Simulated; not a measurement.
Native point defects in zinc-blende AlP, Al-rich limit (Δμ(Al) = 0.00 eV, Δμ(P) = -1.26 eV), Fermi level 0.80 eV above the valence-band maximum.

Method: PBE, PAW (plane waves to 420 eV). Cell and caveats: 64-site cell; 2×2×2 shifted k-points; host gap 1.63 eV; charged states image-corrected; finite-size errors of tenths of an eV; flagged in the runs: for some of the defects a doubtful potential alignment, a strain field that reaches the edge of the cell.

| defect | charge | E_f at the VBM (eV) |
|---|---|---|
| P interstitial [void with 4Al nearest] | +1 | 3.65 |
| P interstitial [void with 4Al nearest] | 0 | 4.69 |
| P interstitial [void with 4Al nearest] | −1 | 5.55 |
| P on the Al site | +2 | 2.44 |
| P on the Al site | +1 | 3.16 |
| P on the Al site | 0 | 4.22 |
| P vacancy (broken-bond start) | +1 | 1.71 |
| P vacancy (broken-bond start) | 0 | 3.03 |

### Question
Which of these defects is cheapest at this Fermi level, each in its lowest charge state (E_f = E_f(VBM) + q E_F)?

### Answer
P vacancy (broken-bond start): q = +1, 1.71 + (+1)(0.8) = 2.51 eV; P on the Al site: q = +1, 3.16 + (+1)(0.8) = 3.96 eV; P interstitial [void with 4Al nearest]: q = +1, 3.65 + (+1)(0.8) = 4.45 eV. Not listed: Al interstitial, Al on the P site, Al vacancy, P interstitial started as a split pair with P, P on the Al site (broken-bond start), P vacancy. The cheapest of those listed is P vacancy (broken-bond start).
